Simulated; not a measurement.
```yaml
crystal:
  lattice:
    - [3.40084, 0.00000, 0.00000]
    - [-1.70042, 2.94522, 0.00000]
    - [0.00000, 0.00000, 32.61254]
  atoms:
    - { symbol: B, position: [0.00000, 0.00000, 0.99683] }
    - { symbol: P, position: [0.00000, 0.00000, 0.05692] }
    - { symbol: B, position: [0.33333, 0.66667, 0.07622] }
    - { symbol: P, position: [0.33333, 0.66667, 0.13668] }
    - { symbol: B, position: [0.66667, 0.33333, 0.15596] }
    - { symbol: P, position: [0.66667, 0.33333, 0.21644] }
    - { symbol: B, position: [0.00000, 0.00000, 0.23571] }
    - { symbol: P, position: [0.00000, 0.00000, 0.29623] }
    - { symbol: B, position: [0.33333, 0.66667, 0.31515] }
    - { symbol: As, position: [0.33333, 0.66667, 0.37940] }
    - { symbol: B, position: [0.66667, 0.33333, 0.40066] }
    - { symbol: As, position: [0.66667, 0.33333, 0.46452] }
    - { symbol: B, position: [0.00000, 0.00000, 0.48579] }
    - { symbol: As, position: [0.00000, 0.00000, 0.54965] }
    - { symbol: B, position: [0.33333, 0.66667, 0.57092] }
    - { symbol: As, position: [0.33333, 0.66667, 0.63478] }
    - { symbol: B, position: [0.66667, 0.33333, 0.65605] }
    - { symbol: As, position: [0.66667, 0.33333, 0.71991] }
    - { symbol: B, position: [0.00000, 0.00000, 0.74119] }
    - { symbol: As, position: [0.00000, 0.00000, 0.80504] }
    - { symbol: B, position: [0.33333, 0.66667, 0.82632] }
    - { symbol: As, position: [0.33333, 0.66667, 0.89017] }
    - { symbol: B, position: [0.66667, 0.33333, 0.91145] }
    - { symbol: As, position: [0.66667, 0.33333, 0.97523] }
```

Methods: PBE (plane waves to 420 eV, PAW); HSE06 (plane waves to 420 eV, PAW). Geometries and values that name no level are of the first. No spin–orbit coupling; PBE gaps are too small against experiment. Its k-point mesh 9×9×1, Fermi–Dirac width 0.01 eV. HSE06 ran on meshes of its own (9×9×3); its edges and gaps are taken over the mesh and over extra points off it, mostly where PBE has its edges.

Problem. This cell holds two materials in layers. Name them, and give its gap and band alignment.

Solution. A (111) superlattice of 4 double layers of BP and 8 of BAs (both in the zinc blende type), in-plane lattice that of BAs; the cell holds B12P4As8. Offsets are the edge of BAs less that of BP.
```
Quantity                                                                               Value
---------------------------------------------------------------------  ---------------------
strain of bulk BP held on this lattice, in plane and along the normal  +5.74 %, then -0.95 %
PBE gap of the superlattice over the mesh and listed points off it                   0.91 eV
slope of the mean potential energy in BP                                      -0.9 MV/cm × e
slope of the mean potential energy in BAs                                     +0.3 MV/cm × e
valence offset, BAs less BP (PBE)                                                   +0.30 eV
conduction offset, BAs less BP (PBE)                                                +0.45 eV
alignment (PBE)                                                          type II (staggered)
valence offset, BAs less BP (HSE06 edges on the PBE line-up)                        +0.35 eV
conduction offset, BAs less BP (HSE06 edges on the PBE line-up)                     +0.41 eV
alignment (HSE06 edges on the PBE line-up)                               type II (staggered)
```
